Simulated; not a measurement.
A 54-atom cell of bcc Mo with a Mo vacancy that holds an F atom off centre, charge 0, off equilibrium (a step of a relaxation). Level of theory: PBE, PAW (plane waves to 420 eV). 4×4×4 shifted k-points, no spin polarisation. The relaxation began from host sites. No random moves were made, so the site's symmetry is held. Other starts of this defect can end lower.

```
54
Lattice="9.482 0.000 0.000 0.000 9.482 0.000 0.000 0.000 9.482" Properties=species:S:1:pos:R:3 pbc="T T T"
Mo     1.545     1.629     1.629
Mo    -0.025     0.000     3.175
Mo     1.589     1.583     4.741
Mo    -0.025     0.000     6.308
Mo     1.545     1.629     7.853
Mo    -0.025     3.175     0.000
Mo     1.589     4.741     1.583
Mo     0.010     3.161     3.161
Mo     1.571     4.741     4.741
Mo     0.010     3.161     6.321
Mo     1.589     4.741     7.900
Mo    -0.025     6.308     0.000
Mo     1.545     7.853     1.629
Mo     0.010     6.321     3.161
Mo     1.589     7.900     4.741
Mo     0.010     6.321     6.321
Mo     1.545     7.853     7.853
Mo     3.241     0.000     0.000
Mo     4.736     1.581     1.581
Mo     3.161     0.000     3.163
Mo     4.741     1.572     4.741
Mo     3.161     0.000     6.319
Mo     4.736     1.581     7.902
Mo     3.161     3.163     0.000
Mo     4.741     4.741     1.572
Mo     3.167     3.161     3.161
Mo     4.740     4.741     4.741
Mo     3.167     3.161     6.321
Mo     4.741     4.741     7.911
Mo     3.161     6.319     0.000
Mo     4.736     7.902     1.581
Mo     3.167     6.321     3.161
Mo     4.741     7.911     4.741
Mo     3.167     6.321     6.321
Mo     4.736     7.902     7.902
Mo     6.377     0.000     0.000
Mo     7.924     1.581     1.581
Mo     6.323     0.000     3.153
Mo     7.897     1.586     4.741
Mo     6.323     0.000     6.330
Mo     7.924     1.581     7.901
Mo     6.323     3.153     0.000
Mo     7.897     4.741     1.586
Mo     6.332     3.160     3.160
Mo     7.900     4.741     4.741
Mo     6.332     3.160     6.322
Mo     7.897     4.741     7.896
Mo     6.323     6.330     0.000
Mo     7.924     7.901     1.581
Mo     6.332     6.322     3.160
Mo     7.897     7.896     4.741
Mo     6.332     6.322     6.322
Mo     7.924     7.901     7.901
F      1.115     0.000     0.000
```

Which atoms (counted from 1) feel the largest forces, and how much energy is released by the end of this relaxation?


```
atom     Fx    Fy    Fz  size (eV/Å)
----  -----  ----  ----  -----------
Mo18   0.59  0.00  0.00         0.59
F54   -0.53  0.00  0.00         0.53
```
Relaxation lowers the energy by 0.030 eV.
